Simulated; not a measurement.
Data:

```
CELL_PARAMETERS angstrom
      6.00278     0.00000     0.00000
      0.00000     6.00278     0.00000
      0.00000     0.00000     6.18287
ATOMIC_POSITIONS crystal
  Cs 0.00000 0.00000 0.00000
  Pb 0.50000 0.50000 0.50000
  Br 0.50000 0.00000 0.50000
  Br 0.00000 0.50000 0.50000
  Br 0.50000 0.50000 0.00000
```

No spin polarisation.

Computed with PBE (PAW, no spin-orbit coupling). k-mesh 6×6×6 (Γ-centred); smearing 0.05 eV (Fermi–Dirac).

Predict the hole mass and space group.


- Hole mass: 0.23 mₑ along z, 0.18 mₑ across (at R)
- Space group: P4/mmm (No. 123)

With Pb present, leaving out spin-orbit coupling can change the band edges. The levels and masses belong to the bands next to the band gap. The cells carry an imposed strain or load. Masses are band curvatures over ±0.01 Å⁻¹ around the edge. No phonon test of stability was made. The cell was made from CsPbBr3 in the cubic perovskite structure (space group Pm-3m, No. 221) by this change: uniaxial strain ε_zz = +3.00 %. Many cubic perovskites are stable only at high temperature; tilts and polar distortions were not tested. This is not the structure that CsPbBr3 has at room temperature and ambient pressure.
